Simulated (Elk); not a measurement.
# Several settings converged on GaN (R3m, 2 atoms in the cell)

```xyz
2
Lattice="0.0000 2.2487 2.2487 2.2487 0.0000 2.2487 2.2487 2.2487 0.0000" Properties=species:S:1:pos:R:3 pbc="T T T"
Ga     0.0289     0.0289     0.0289
N      1.1243     1.1243     1.1243
```

Base method: PBE, all-electron FP-LAPW, Elk's shipped species files, default APW+lo basis run with Elk 10.2.4.

Base settings: xctype = 20; rgkmax = 7; stype = 3; swidth = 0.000734986 Ha; ngridk = 4 4 4; rmtscf = 0.8.

**The density cutoff**

The second cell is the first with its lattice scaled by 0.98.

The mesh stays at the base's, so the ladder's end is converged at best in this setting alone.

Only quantities that move along the ladder and can be compared are tabulated; the gap is left out on so coarse a mesh.

| gmaxvr | free energy less the last step's (meV/atom) | energy of the compressed cell less the first (meV/atom) |
|---|---|---|
| 8.3 1/bohr | 5.35 | 54.05 |
| 9.3 1/bohr | -11.80 | 60.28 |
| 10.2 1/bohr | -4.14 | 58.05 |
| 11.8 1/bohr | 0.61 | 58.01 |
| 13.2 1/bohr | 0.11 | 57.88 |
| 14.4 1/bohr | 0.03 | 57.87 |
| 16.7 1/bohr | 0.00 | 57.87 |

Coarsest gmaxvr that holds the free energy within 0.5 meV/atom of the last step, with all finer ones: 13.2 1/bohr; the step before is off by 0.61 meV/atom.

Coarsest gmaxvr that holds the energy of the compressed cell less the first within 0.5 meV/atom of the last step, with all finer ones: 10.2 1/bohr; the step before is off by 2.4 meV/atom.

The energy difference between the two cells stays within 1 meV/atom of the last step's from 10.2 1/bohr on, the total only from 11.8 1/bohr on: much of the error is common to both cells and cancels.

**The setting lmaxapw**

The mesh stays at the base's, so the ladder's end is converged at best in this setting alone.

Only quantities that move along the ladder and can be compared are tabulated; the gap is left out on so coarse a mesh.

| lmaxapw | free energy less the last step's (meV/atom) |
|---|---|
| 6 | -16.61 |
| 7 | -6.50 |
| 9 | -0.36 |
| 10 | -0.06 |
| 12 | 0.00 |
| 14 | 0.00 |

Coarsest lmaxapw that holds the free energy within 1 meV/atom of the last step, with all finer ones: 9; the step before is off by 6.5 meV/atom.

On the base run: the starting cell has typed, rounded lattice constants, without a prior relaxation at this level. Its lattice was rescaled by up to half a per cent. One atom was moved a little off its site on purpose. Values depend on the basis (sphere radii, cutoffs, local orbitals), which need not be converged.

Left out of this page: 2 runs of the series outside the window shown, repeating another row's setting, or not comparable.
